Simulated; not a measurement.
The parent structure is W in the bcc (W type) structure (space group Im-3m, No. 229; a = 3.184 Å; relaxed with 0.1 eV smearing). Axes: x, y, z lie along the cube axes.

The values are results of DFT with PBE, PAW potentials and a 420 eV plane-wave cutoff, without spin-orbit coupling, not measurements.

It is then changed as follows: tensor shear ε_xy = +1.14 % (engineering shear γ = 0.0228), atoms relaxed at fixed cell.

Question: What does the calculation give for the stress and energy relative to the base after the change?

Answer: The stress (xx, yy, zz, yz, xz, xy; compression positive) is (0.1, 0.1, 0.2, 0.0, 0.0, -3.2) GPa; the energy grows by 3.7 meV/atom.

The cells carry an imposed strain or load. Stability against distortions was not tested. The final runs are not spin-polarised.
